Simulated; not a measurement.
The parent structure is SnTe in the rock salt structure (space group Fm-3m, No. 225; a = 6.409 Å). Axes: x, y, z lie along the cube axes.

Structures relaxed with the program, PBE, PAW, cutoff 420 eV, no spin-orbit coupling.

Base:

Simulated powder pattern, Cu Kα1, λ = 1.54056 Å (kinematic, ideal powder, no thermal factors, no anomalous dispersion; the 8 strongest lines at most, above 2 %, up to 2θ = 90°):

```tsv
2θ (°)	I/Imax (%)	hkl
27.82	100	(200)
39.74	76	(220)
49.21	27	(222)
57.47	13	(400)
65.02	35	(420)
72.14	26	(422)
85.66	8.2	(440)
```

Perturbation: compressive biaxial strain of 2.50 % in the plane normal to [111], as in epitaxy on a mismatched substrate; the out-of-plane cell vector and the atoms relax.

After the change:

Simulated powder pattern, Cu Kα1, λ = 1.54056 Å (kinematic, ideal powder, no thermal factors, no anomalous dispersion; the 8 strongest lines at most, above 2 %, up to 2θ = 90°):

| 2θ (°) | d (Å) | I/Imax (%) | hkl |
|---|---|---|---|
| 28.08 | 3.175 | 100 | (200) |
| 39.45 | 2.282 | 40 | (220) |
| 40.81 | 2.209 | 36 | (2 0 -2) |
| 50.27 | 1.813 | 20 | (2 2 -2) |
| 58.06 | 1.587 | 13 | (400) |
| 64.75 | 1.439 | 18 | (420) |
| 66.67 | 1.402 | 17 | (4 0 -2) |
| 73.38 | 1.289 | 12 | (4 2 -2) |

The indices refer to the base's conventional cell; one index is shown for lines that coincide. The space group is now R-3m (No. 166).

No phonon test of stability was made. The final runs are not spin-polarised.
